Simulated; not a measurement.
Softest phonon (cm⁻¹; i marks imaginary) of cubic perovskite SrSnO₃ at the wave vectors of a 2×2×2 supercell: harmonic, and from the free-energy Hessian of the stochastic self-consistent harmonic approximation. Plane waves, PAW; each cell fixed at the static size of its functional, times the isotropic strain in length where given. The cell was generated from a structure type, relaxed within its symmetry, and need not be the phase found at ambient conditions. Spin-orbit coupling is not included. Melting and other phases are not modelled, and a real frequency shows local stability alone: a distorted phase can still lie lower.

| run | V (Å³/atom) | harmonic | 300 K | 1000 K |
|---|---|---|---|---|
| PBEsol | 13.37 | 183i | 53i ± 9.1 | 40i ± 3.5 |
| PBE | 13.85 | 179i | 50i ± 8.6 | 35i ± 4.0 |

PBE's static volume is 3.6 % larger than PBEsol's. At 300 K their softest modes differ by less than the sampling errors (±), so these runs show no effect of the functional there. Under both, the cubic cell stays unstable at 300 and 1000 K.

The PAW data sets were generated under PBE and serve the other functionals too.
